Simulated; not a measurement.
Start from an 18-atom supercell of Ge₂Sb₂Te₅ (space group P-3m1, No. 164) at its relaxed geometry.

```
CELL_PARAMETERS angstrom
      6.33483    -3.65742     0.00000
      2.11161     3.65742     0.00000
      0.00000     0.00000    16.87082
ATOMIC_POSITIONS crystal
  Te 0.00000 0.00000 0.00000
  Te 0.50000 0.50000 0.00000
  Ge 0.16667 0.50000 0.10035
  Ge 0.66667 0.00000 0.10035
  Ge 0.83333 0.50000 0.89965
  Ge 0.33333 0.00000 0.89965
  Te 0.83333 0.50000 0.19856
  Te 0.33333 0.00000 0.19856
  Te 0.16667 0.50000 0.80144
  Te 0.66667 0.00000 0.80144
  Sb 0.00000 0.00000 0.31708
  Sb 0.50000 0.50000 0.31708
  Sb 0.00000 0.00000 0.68292
  Sb 0.50000 0.50000 0.68292
  Te 0.16667 0.50000 0.41909
  Te 0.66667 0.00000 0.41909
  Te 0.83333 0.50000 0.58091
  Te 0.33333 0.00000 0.58091
```

Computed with PBEsol, spin-orbit coupling left out.

One neutral defect a cell, atoms relaxed at fixed cell.

One change was made to it. Results:

```json
[
 {"quantity": "pressure", "base": "0.0 GPa", "after": "-0.4 GPa"},
 {"quantity": "gap of the supercell", "base": "0.15 eV", "after": "zero"},
 {"quantity": "total moment of the cell", "base": "–", "after": "0.0 μB"},
 {"quantity": "largest displacement of a host atom from its site in the perfect cell", "base": "–", "after": "0.13 Å"}
]
```

Task: Name the change that was made.
A) Te on a Sb site (antisite)
B) Te interstitial (started 2.79 Å from the nearest host atom)
C) Ge vacancy

Result: A, Te on a Sb site (antisite). For comparison, the pressure in the other runs: Ge vacancy gives -1.5 GPa; Te interstitial (started 2.79 Å from the nearest host atom) gives 4.4 GPa.

In so small a cell the defect repeats every few ångströms: this is an ordered compound, not a dilute defect. The mesh was chosen for an insulator and is coarse for the gapless case. With Sb and Te present, leaving out spin-orbit coupling can change the band edges. Starting moments died away, wholly or in part, for Te on a Sb site (antisite), Ge vacancy and Te interstitial (started 2.79 Å from the nearest host atom); another magnetic solution may exist. A zero or small gap of Ge2Sb2Te5 can be the functional's error rather than a property of the material.
